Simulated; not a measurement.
Start of a relaxation of Y-slab on GaN-ML (a run towards one local minimum of the spacing) (the planes next to the gap being the flat sheet of Ga and N below and Y above; GaN-ML a predicted or substrate-bound sheet, here free; layers strained to one cell):

```
CELL_PARAMETERS angstrom
      6.41409     0.00000     0.00000
     -3.20705     5.55477     0.00000
      0.00000     0.00000    29.53000
ATOMIC_POSITIONS crystal
  Ga 0.16667 0.33333 0.32171
  Ga 0.16667 0.83333 0.32171
  Ga 0.66667 0.33333 0.32171
  Ga 0.66667 0.83333 0.32171
  N  0.33333 0.16667 0.32171
  N  0.33333 0.66667 0.32171
  N  0.83333 0.16667 0.32171
  N  0.83333 0.66667 0.32171
  Y  0.00000 0.66667 0.39282
  Y  0.33333 0.33333 0.39282
  Y  0.66667 0.00000 0.39282
  Y  0.00000 0.00000 0.48798
  Y  0.33333 0.66667 0.48798
  Y  0.66667 0.33333 0.48798
  Y  0.00000 0.66667 0.58314
  Y  0.33333 0.33333 0.58314
  Y  0.66667 0.00000 0.58314
  Y  0.00000 0.00000 0.67829
  Y  0.33333 0.66667 0.67829
  Y  0.66667 0.33333 0.67829
```

The numbers are results of PBE+D3(BJ) (plane waves to 420 eV, PAW), not measurements. No spin–orbit coupling. Its k-point mesh 6×6×1, Fermi–Dirac width 0.05 eV. A dipole correction is on.

Held fixed: the whole cell; x and y of atoms 15, 16, 17, 18, 19, 20 are held; free forces relaxed under 0.012 eV/Å.

### Question
What does it relax into, and how much energy is released?

### Answer
The energy falls by 5.166 eV, and the end has space group P3, which the start had and the run cannot lower; the largest move of an atom within the cell is 0.874 Å (N6).

```
CELL_PARAMETERS angstrom
      6.41409     0.00000     0.00000
     -3.20705     5.55477     0.00000
      0.00000     0.00000    29.53000
ATOMIC_POSITIONS crystal
  Ga 0.14445 0.33473 0.30347
  Ga 0.19028 0.85555 0.30347
  Ga 0.66667 0.33333 0.33066
  Ga 0.66527 0.80972 0.30347
  N  0.32646 0.18483 0.31681
  N  0.33333 0.66667 0.29211
  N  0.81517 0.14163 0.31681
  N  0.85837 0.67354 0.31681
  Y  0.96791 0.66451 0.40141
  Y  0.33549 0.30340 0.40141
  Y  0.69660 0.03209 0.40141
  Y  0.00000 0.00000 0.49678
  Y  0.33333 0.66667 0.49400
  Y  0.66667 0.33333 0.49892
  Y  0.00000 0.66667 0.59115
  Y  0.33333 0.33333 0.59115
  Y  0.66667 0.00000 0.59115
  Y  0.00000 0.00000 0.68308
  Y  0.33333 0.66667 0.68308
  Y  0.66667 0.33333 0.68318
```
